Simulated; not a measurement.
```xyz
28
Lattice="4.4279 0.0000 0.0000 0.0000 6.2572 0.0000 0.0000 0.0000 32.1361" Properties=species:S:1:pos:R:3 pbc="T T T"
Mg     0.0000    -0.1709    -0.1596
Te     2.2139     1.4983    -0.0149
Mg     2.2139     3.0134     2.3427
Te     0.0000     4.6802     2.2889
Mg     0.0000    -0.1297     4.6922
Te     2.2139     1.5358     4.7156
Mg     2.2139     3.0093     7.0942
Te     0.0000     4.6747     7.0942
Mg     0.0000    -0.1297     9.4962
Te     2.2139     1.5358     9.4728
Mg     2.2139     3.0134    11.8457
Te     0.0000     4.6802    11.8995
Mg     0.0000    -0.1709    14.3480
Te     2.2139     1.4983    14.2033
Hg     2.2139     3.1664    16.4926
Se     0.0000     4.7383    16.5457
Hg     0.0000     0.1084    18.7244
Se     2.2139     1.6588    18.7466
Hg     2.2139     3.2358    20.9557
Se     0.0000     4.7946    20.9437
Hg     0.0000     0.0965    23.1622
Se     2.2139     1.6615    23.1622
Hg     2.2139     3.2358    25.3687
Se     0.0000     4.7946    25.3808
Hg     0.0000     0.1084    27.6001
Se     2.2139     1.6588    27.5778
Hg     2.2139     3.1664    29.8318
Se     0.0000     4.7383    29.7788
```

Levels used, each named beside its values: PBE (plane waves to 420 eV, PAW); HSE06 (plane waves to 420 eV, PAW); HSE06 with spin-orbit coupling (plane waves to 420 eV, PAW). Geometries and values that name no level are of the first. Values not marked SOC have no spin–orbit coupling. Its k-point mesh 7×5×1, Fermi–Dirac width 0.01 eV. HSE06 ran on meshes of its own (4×3×1, 5×3×4, 5×3×5); its edges and gaps are taken over the mesh and over extra points off it, mostly where PBE has its edges.

Problem. This cell holds two materials in layers. Name them, and give its gap and band alignment.

Solution. A (110) superlattice of 7 layers of MgTe and 7 of HgSe (both in the zinc blende type), in-plane lattice that of HgSe; the cell holds Mg7Te7Hg7Se7 (MgTe held in this type, which need not be the stable form). Offsets are the edge of HgSe less that of MgTe.
- strain of bulk MgTe held on this lattice, in plane and along the normal: -3.81 and -3.88 %, then +3.79 %
- PBE gap of the superlattice over the mesh and listed points off it: under 0.05 eV
- HSE06 gap of the superlattice over the mesh and listed points off it: 0.55 eV
- HSE06+SOC gap of the superlattice over the mesh and listed points off it: 0.46 eV
- valence offset with the HSE06 line-up: +0.37 eV
